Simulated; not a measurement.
Start from HgSe in the zinc blende structure (space group F-43m, No. 216; a = 6.133 Å).

The change: full substitution Se → Br; the structure is relaxed again.

Levels (PAW): PBEsol (420 eV, no spin-orbit coupling); PBEsol+SOC (420 eV, noncollinear with spin-orbit coupling).

The geometry is relaxed with PBEsol.

- PBEsol pressure = 0.0 GPa

Predict the pressure from PBEsol+SOC.

The pressure goes from zero to -0.2 GPa.

Single points use the geometry relaxed with PBEsol. Differences between runs with and without spin-orbit coupling are approximate. No phonon test of stability was made. As relaxed here, HgBr is a hypothetical phase, not in the database extracts checked. The runs without spin-orbit coupling are not spin-polarised. An odd electron count without spin: HgBr.
